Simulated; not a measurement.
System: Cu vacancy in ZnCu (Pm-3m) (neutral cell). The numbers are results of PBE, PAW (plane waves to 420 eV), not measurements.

54-site cell at the relaxed PBE lattice, a 2×2×2 k-point mesh shifted by half a step, smearing 0.10 eV, spin-restricted, no finite-size correction. No zero-point or tunnelling terms. Forms of the defect that were not tried may lie lower.

Barriers: single points on a 3×3×3 k-point mesh shifted by half a step at the bands' geometries (they differ from the bands' own by up to 0.07 eV, and are uncertain by about as much).

Relaxed starting cell (atoms counted from 1):

```yaml
crystal:
  lattice:
    - [8.89309, 0.00000, 0.00000]
    - [0.00000, 8.89309, 0.00000]
    - [0.00000, 0.00000, 8.89309]
  atoms:
    - { symbol: Zn, position: [0.15726, 0.15803, 0.15816] }
    - { symbol: Zn, position: [0.16783, 0.16989, 0.49979] }
    - { symbol: Zn, position: [0.15790, 0.15859, 0.84205] }
    - { symbol: Zn, position: [0.16769, 0.50091, 0.16887] }
    - { symbol: Zn, position: [0.16183, 0.50028, 0.50062] }
    - { symbol: Zn, position: [0.16805, 0.49971, 0.83075] }
    - { symbol: Zn, position: [0.15713, 0.84205, 0.15760] }
    - { symbol: Zn, position: [0.16762, 0.83066, 0.50100] }
    - { symbol: Zn, position: [0.15769, 0.84255, 0.84157] }
    - { symbol: Zn, position: [0.49847, 0.16890, 0.16963] }
    - { symbol: Zn, position: [0.49948, 0.16417, 0.49927] }
    - { symbol: Zn, position: [0.49846, 0.16905, 0.83152] }
    - { symbol: Zn, position: [0.49961, 0.50085, 0.16374] }
    - { symbol: Zn, position: [0.50085, 0.50030, 0.50004] }
    - { symbol: Zn, position: [0.49980, 0.49985, 0.83653] }
    - { symbol: Zn, position: [0.49853, 0.83101, 0.16910] }
    - { symbol: Zn, position: [0.49956, 0.83634, 0.50026] }
    - { symbol: Zn, position: [0.49861, 0.83197, 0.83093] }
    - { symbol: Zn, position: [0.84177, 0.15764, 0.15806] }
    - { symbol: Zn, position: [0.83040, 0.16868, 0.49923] }
    - { symbol: Zn, position: [0.84183, 0.15737, 0.84335] }
    - { symbol: Zn, position: [0.83039, 0.50075, 0.16805] }
    - { symbol: Zn, position: [0.83517, 0.50021, 0.50030] }
    - { symbol: Zn, position: [0.82988, 0.49965, 0.83199] }
    - { symbol: Zn, position: [0.84193, 0.84256, 0.15757] }
    - { symbol: Zn, position: [0.83054, 0.83193, 0.50050] }
    - { symbol: Zn, position: [0.84179, 0.84365, 0.84260] }
    - { symbol: Cu, position: [0.99996, 0.99978, 0.34138] }
    - { symbol: Cu, position: [0.99958, 0.00106, 0.65885] }
    - { symbol: Cu, position: [0.99963, 0.34130, 0.00027] }
    - { symbol: Cu, position: [0.99891, 0.33017, 0.32908] }
    - { symbol: Cu, position: [0.99813, 0.32911, 0.67096] }
    - { symbol: Cu, position: [0.99944, 0.65924, 0.99905] }
    - { symbol: Cu, position: [0.99885, 0.67095, 0.32969] }
    - { symbol: Cu, position: [0.99816, 0.67063, 0.67162] }
    - { symbol: Cu, position: [0.34031, 0.00020, 0.00043] }
    - { symbol: Cu, position: [0.32805, 0.99955, 0.33035] }
    - { symbol: Cu, position: [0.32871, 0.00078, 0.66950] }
    - { symbol: Cu, position: [0.32869, 0.33031, 0.00079] }
    - { symbol: Cu, position: [0.33126, 0.33365, 0.33247] }
    - { symbol: Cu, position: [0.33211, 0.33297, 0.66700] }
    - { symbol: Cu, position: [0.32868, 0.67037, 0.99953] }
    - { symbol: Cu, position: [0.33118, 0.66762, 0.33309] }
    - { symbol: Cu, position: [0.33209, 0.66709, 0.66760] }
    - { symbol: Cu, position: [0.65743, 0.00020, 0.00064] }
    - { symbol: Cu, position: [0.66961, 0.99963, 0.32907] }
    - { symbol: Cu, position: [0.66953, 0.00095, 0.67074] }
    - { symbol: Cu, position: [0.66939, 0.32880, 0.00062] }
    - { symbol: Cu, position: [0.66763, 0.33246, 0.33135] }
    - { symbol: Cu, position: [0.66762, 0.33111, 0.66843] }
    - { symbol: Cu, position: [0.66964, 0.67183, 0.99952] }
    - { symbol: Cu, position: [0.66782, 0.66870, 0.33196] }
    - { symbol: Cu, position: [0.66767, 0.66873, 0.66888] }
```

End state 1 differs by these moves (Å; atoms that move under 0.08 Å are left out):

```csv
atom,element,Δx,Δy,Δz
1,Zn,0.00,0.00,0.14
2,Zn,-0.09,-0.11,-0.08
3,Zn,0.09,0.09,-0.09
7,Zn,0.00,0.00,0.15
8,Zn,-0.09,0.10,-0.10
9,Zn,0.09,-0.10,-0.08
19,Zn,0.00,0.00,0.16
20,Zn,0.10,-0.11,-0.09
21,Zn,-0.11,0.09,-0.10
25,Zn,0.00,0.00,0.15
26,Zn,0.10,0.09,-0.10
27,Zn,-0.10,-0.10,-0.09
28,Cu,0.00,0.01,-3.11
29,Cu,0.00,-0.01,0.13
30,Cu,-0.01,-0.12,0.02
31,Cu,0.01,0.10,0.03
32,Cu,0.00,0.00,-0.09
33,Cu,-0.01,0.10,0.03
34,Cu,0.01,-0.11,0.02
35,Cu,0.01,0.00,-0.08
36,Cu,-0.10,0.00,0.02
37,Cu,0.11,0.00,0.02
45,Cu,0.11,0.00,0.03
46,Cu,-0.11,0.00,0.03
47,Cu,0.00,-0.01,-0.09
```

Question: What forward and backward barriers to end state 1 does PBE, PAW give?

Answer: forward 1.07 eV, backward 1.07 eV; at the saddle point atom 28 has neighbours 3 Zn at 2.41, Zn at 2.41 Å. The saddle point's order was not checked, and it lies on a symmetry element of the cell, where a band can be held.
